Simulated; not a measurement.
Start of a relaxation of zinc-blende BP (1 1 1) on silicon (1 1 1) (film strained to the substrate, faces as cut), prepared with a machine-learned potential:

```xyz
70
Lattice="6.6994 0.0000 0.0341 -3.3497 5.8018 -0.0440 0.1530 2.4390 28.5213" Properties=species:S:1:pos:R:3 pbc="T T T"
Si     3.7710     5.3248     1.6531
Si     3.7954     1.5213     1.0886
Si     0.4178     3.2707     1.0272
Si     4.9289     3.7040     0.3281
Si     1.6032     5.2928     0.8057
Si     1.6267     1.0866     0.2982
Si     5.9240     1.4827     4.5629
Si     2.5720     3.3574     4.5370
Si    -0.6794     5.3172     4.4876
Si     3.7438     5.3162     3.9410
Si     3.7202     1.4829     3.6804
Si     0.3725     3.3432     3.6403
Si     4.7982     3.4225     7.7078
Si     1.4514     5.3506     7.6862
Si     1.4475     1.4782     7.7002
Si     5.9146     1.4872     6.9343
Si     2.5645     3.4003     6.9083
Si    -0.7621     5.3441     6.8714
Si     3.6372     5.3892    10.8630
Si     3.6566     1.5344    10.8719
Si     0.3041     3.4499    10.8507
Si     4.7764     3.4539    10.0818
Si     1.4193     5.3806    10.0578
Si     1.4227     1.5110    10.0757
Si     5.7523     1.6164    14.4890
Si     2.5420     3.6224    14.5082
Si    -0.8456     5.4771    13.8220
Si     3.5892     5.4688    13.2269
Si     3.6254     1.6334    13.2355
Si     0.2727     3.5060    13.2210
B      2.3796     5.6809    17.6223
B      4.0882     2.7955    17.6756
B     -0.9755     5.7097    17.6921
B      0.7192     2.7607    17.6999
B      2.3769     1.8503    20.2600
B      0.6984     4.7499    20.1807
B      5.7181     1.8446    20.2338
B      4.0472     4.7593    20.2152
B      5.6644     3.8270    22.7539
B      3.9997     6.7127    22.7534
B      2.3289     3.8251    22.7288
B      0.6423     6.7077    22.7366
B      2.2997     5.7267    25.2735
B      3.9401     2.8825    25.2731
B     -1.0720     5.7402    25.2772
B      0.6465     2.9093    25.2249
B     -1.1632     7.7152    27.6775
B      0.6348     4.7837    27.7989
B      2.3019     7.7428    27.5607
B      3.9238     4.8686    27.8396
P     -1.4354     6.1506    15.8630
P      0.9522     2.3362    15.7875
P      1.9701     5.5399    15.7259
P      4.3650     3.0207    15.7612
P      5.7419     1.8104    18.3233
P      4.0480     4.7334    18.3030
P      2.4126     1.8500    18.3561
P      0.6985     4.7148    18.2667
P      2.3677     3.7964    20.8254
P      0.6948     6.6791    20.8232
P     -0.9820     3.7903    20.8088
P     -2.6602     6.6905    20.8123
P     -1.0397     5.7469    23.3795
P      0.6488     2.8681    23.3354
P      2.3200     5.7438    23.3749
P      3.9870     2.8579    23.3759
P      2.3020     7.7114    25.7697
P      3.9493     4.7764    25.9934
P     -1.0729     7.6992    25.8405
P      0.6146     4.8212    25.9540
```

Computed with PBE (plane waves to 420 eV, PAW). No spin–orbit coupling; the runs are not spin-polarised. Its k-point mesh 4×4×1, Fermi–Dirac width 0.05 eV.

Held fixed: cell quantities a, b, gamma; free forces relaxed under 0.04 eV/Å.

Task: What does it relax into, and how much energy is released?

Result: The energy falls by 6.662 eV, and the end has space group P1.

```xyz
70
Lattice="6.6993 0.0001 0.0397 -3.3491 5.8003 -0.1549 0.1762 1.9075 28.6528" Properties=species:S:1:pos:R:3 pbc="T T T"
Si     3.7810     4.8845     1.8142
Si     3.6114     0.8580     0.7270
Si     0.6259     3.0218     1.1305
Si     5.2374     3.8427     0.3003
Si     1.8327     4.9439     0.6765
Si     0.7678     0.7578     0.3645
Si     5.7155     1.2231     4.3647
Si     2.4543     3.0193     4.4382
Si    -0.7786     5.0904     4.3153
Si     3.5985     5.0216     4.0398
Si     3.5167     1.1902     3.3220
Si     0.2626     3.0839     3.5247
Si     4.7061     3.2124     7.5555
Si     1.3821     5.1308     7.4917
Si     1.3240     1.2346     7.5760
Si     5.7813     1.2738     6.7668
Si     2.4583     3.1324     6.7948
Si    -0.8169     5.1187     6.6893
Si     3.5555     5.1943    10.6578
Si     3.5697     1.3284    10.7584
Si     0.2297     3.2750    10.7127
Si     4.6960     3.2489     9.9315
Si     1.3471     5.1845     9.8483
Si     1.3248     1.3093     9.9528
Si     5.8872     1.4648    14.3617
Si     2.5680     3.2555    14.3134
Si    -0.9107     5.2565    13.6073
Si     3.5148     5.2391    13.0002
Si     3.6625     1.3940    13.1407
Si     0.3224     3.2982    13.0965
B      2.4430     5.3093    17.7076
B      4.1520     2.4547    17.7327
B     -1.0113     5.3428    17.6538
B      0.7963     2.3784    17.6823
B      2.4329     1.5182    20.3849
B      0.7270     4.4124    20.2224
B      5.7755     1.5169    20.3838
B      4.0885     4.4169    20.3633
B      5.7627     3.5121    22.9313
B      4.0715     6.4131    22.8989
B      2.3915     3.5207    22.9197
B      0.7324     6.3957    22.8508
B      2.3773     5.5001    25.6756
B      4.0664     2.6045    25.4697
B     -0.9801     5.5138    25.4563
B      0.7356     2.6084    25.4998
B     -0.9179     7.5150    27.9920
B     -0.2155     4.0565    27.9991
B      2.3575     8.2653    27.8396
B      4.7105     4.0433    28.0436
P     -1.7131     5.4261    15.7766
P      1.0827     1.9381    15.7592
P      2.7210     5.2644    15.7627
P      4.4422     2.8052    15.7870
P      5.8027     1.4693    18.4074
P      4.0801     4.3643    18.4327
P      2.4574     1.4791    18.4029
P      0.7199     4.3546    18.2070
P      2.3999     3.4772    20.9498
P      0.7524     6.3482    20.8675
P     -0.9285     3.4652    20.9287
P     -2.6125     6.3657    20.8827
P     -0.9535     5.4586    23.4940
P      0.7349     2.5657    23.5569
P      2.3889     5.4513    23.6017
P      4.0713     2.5566    23.5349
P      2.3947     7.5255    26.0328
P      4.0971     4.4878    26.1986
P     -0.9238     7.4797    26.0451
P      0.6129     4.5148    26.1963
```
